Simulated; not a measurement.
Take SnS in the GeS type structure (space group Pnma, No. 62; a = 11.155 Å, b = 4.000 Å, c = 4.261 Å) as the base. Axes: x, y, z lie along a, b, c of the conventional cell.

Method: PBE-D3(BJ) (plane waves to 420 eV, PAW, no SOC).

For the base:

The gap character is indirect, Γ–Z (83 % along) → Y–Γ (33 % along) and the band gap comes out as 0.70 eV.

Now apply this change: biaxial strain +0.84 %, plane normal [001], relaxed out of plane (Cartesian); in-plane vectors clamped, the third vector and the atoms free.

### Question
Estimate the effect on the gap character, in-plane stress, ratio −ε⊥/ε∥ and band gap.

### Answer
The gap character changes from indirect, Γ–Z (83 % along) → Y–Γ (33 % along) to indirect, Γ–Z (83 % along) → Γ; the mean in-plane stress (compression positive) comes out as -0.5 GPa; the ratio −ε⊥/ε∥ amounts to 1.25; the band gap rises by 0.036 eV to 0.73 eV.

The band edges were read at k-points one twelfth of a reciprocal lattice vector apart. The valleys are steep, so an edge between these points can be missed by some hundredths of an eV: the small rise of the gap and the move of the conduction-band minimum to Γ are tentative.

Stability against distortions was not tested.

The program is a first-principles code.
